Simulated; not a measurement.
BeTe in the zinc blende type, held in plane at the (001) lattices named and relaxed along the normal at PBE; tensile side. Left out are strains over 5 %, unequal in-plane strains and gaps under 0.1 eV.

All values below come from PBE (plane waves to 420 eV, PAW). Spin–orbit coupling is left out; with elements this heavy it can move edges by tenths of an eV.

| in-plane lattice of | in-plane strain (%) | PBE gap (eV) |
|---|---|---|
| BeTe +1 % | 1.010 | 1.92 |
| ZnSe | 1.220 | withheld |
| GaAs | 1.480 | 1.87 |
| Ge | 1.820 | 1.84 |
| BeTe +3 % | 3.010 | 1.74 |
| ZnSe +2 % | 3.250 | 1.72 |
| CdS | 4.630 | 1.61 |

Question: Fit y = a + b x to the rows shown by least squares, with x the second column and y the third, and predict the withheld row.

Answer: The fit gives a = 1.998 and b = -0.0848, with a root-mean-square miss of 0.004 on the rows shown. At x = 1.220 it predicts 1.89; the run gives 1.90, a miss of -0.01.
